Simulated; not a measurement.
**What uniaxial strain ε_zz = −0.50 % does to InP**

The parent structure is InP in the zinc blende structure (space group F-43m, No. 216; a = 5.9595 Å). Axes: x, y, z lie along the cube axes.

One thing is altered: the cell is compressed by 0.50 % along z with no lateral relaxation; the atoms relax in the strained cell.

Calculations: plane-wave PAW DFT at the PBE level (unnamed code 420 eV), without spin-orbit coupling. Γ-centred 10×10×10 mesh, Fermi–Dirac width 0.05 eV.

The volume per atom falls by 0.132 Å³, from 26.46 Å³ to 26.32 Å³ and the space group goes from F-43m (No. 216) to I-4m2 (No. 119). The energy is nearly the same and the pressure (mean of the normal stresses, compression positive) goes from zero to 0.30 GPa. The band gap rises by 0.01 eV, from 0.44 eV to 0.45 eV and the gap character is still direct at Γ. The electron mass changes from 0.037 mₑ (at Γ) to 0.039 mₑ (at Γ) and the valence-band top at Γ (three highest levels, from the VBM) changes from 0.00, 0.00, 0.00 eV to 0.00, -0.02, -0.02 eV. The valley order (the lowest conduction-band minima on the path, energy above the VBM, named in the base's zone) changes from Γ 0.44 eV; L along ⟨111⟩ 1.38 eV; X along ⟨100⟩ 1.85 eV to Γ 0.45 eV; L along [1-11] 1.38 eV; X along [001] 1.81 eV; X along [100] 1.83 eV and the stress (xx, yy, zz, yz, xz, xy; compression positive) amounts to (0.23, 0.23, 0.43, 0.00, 0.00, 0.00) GPa.

Masses are band curvatures over ±0.01 Å⁻¹ around the edge. Stability against distortions was not tested. k-point labels follow each cell's own Brillouin zone.
